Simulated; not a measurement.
## Magnetic orders in HfMnF6

The parent structure is HfMnF6 (space group Fm-3m, No. 225; a = 8.2371 Å; ferromagnetic; a cell from a computed database, its experimental status unchecked).

Each order is relaxed in cell and atoms; arrows give the starting signs on the magnetic atoms.

Method: PBEsol+U (U_eff on d states: Mn 3.90 eV) (PAW; 420 eV plane waves; spin-orbit coupling left out).

Problem. Only one of these has no band gap. Which?
(A) ↑↓ start, q = (0, 0, 1/2), 16 atoms
(B) non-magnetic
(C) ↑↓ start, q = (0, 1/2, 1/2), 16 atoms

Solution. B, non-magnetic. Computed: ↑↓ start, q = (0, 0, 1/2), 16 atoms: 5.34 eV; non-magnetic: zero; ↑↓ start, q = (0, 1/2, 1/2), 16 atoms: 5.06 eV

Other magnetic orders, which the real material may have, were not ruled out. With Hf present, leaving out spin-orbit coupling can change the band edges. Whether these cells are dynamically stable was not tested. Spin-polarised in the final run: ↑↓ start, q = (0, 0, 1/2), 16 atoms, base and ↑↓ start, q = (0, 1/2, 1/2), 16 atoms; the other runs are not. The non-magnetic state was held without spin and lies well above the magnetic orders in energy, so its missing gap is not that of the ground state. The U values are a database's picks, fitted on other projectors than the ortho-atomic ones used here.
